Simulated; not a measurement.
The reference is AlV2C (space group P6_3/mmc, No. 194; a = 2.905 Å, c = 13.135 Å). Axes: x lies along a and z along c of the hexagonal cell.

Structures relaxed with plane-wave PAW DFT at the PBE level (unnamed code 420 eV), scalar-relativistic without spin-orbit coupling.

Base:

Simulated powder pattern, Cu Kα1, λ = 1.54056 Å (kinematic, ideal powder, no thermal factors, no anomalous dispersion; the 14 strongest lines at most, above 2 %, up to 2θ = 90°):

```csv
2θ (°),I/Imax (%),hkl
13.47,28,(002)
35.66,18,(100)
36.33,5.3,(101)
41.20,19,(006)
41.35,100,(103)
45.37,3.2,(104)
55.60,17,(106)
64.05,18,(110)
75.20,14,(109)
79.05,15,(116)
79.15,12,(203)
89.46,2.3,(0 0 12)
89.86,3.9,(206)
```

After one change:

Simulated powder pattern, Cu Kα1, λ = 1.54056 Å (kinematic, ideal powder, no thermal factors, no anomalous dispersion; the 14 strongest lines at most, above 2 %, up to 2θ = 90°):

```csv
2θ (°),I/Imax (%)
12.98,35
34.32,18
34.96,4.3
39.64,19
39.78,100
43.63,2.1
48.22,2.9
53.41,17
61.46,19
72.02,15
75.65,15
75.74,13
85.39,2.2
85.76,3.8
```

Task: Which change produced these results?
A) isotropic strain +3.78 %
B) biaxial strain −0.75 %, plane normal [001], relaxed out of plane
C) isotropic strain +0.36 %
D) isotropic strain −2.83 %

Result: A, isotropic strain +3.78 %. Its volume per atom is 13.41 Å³ against 12.00 Å³, and its space group is P6_3/mmc (No. 194).

Whether these cells are dynamically stable was not tested. Seeded moments were not kept for the base. The final runs are not spin-polarised.
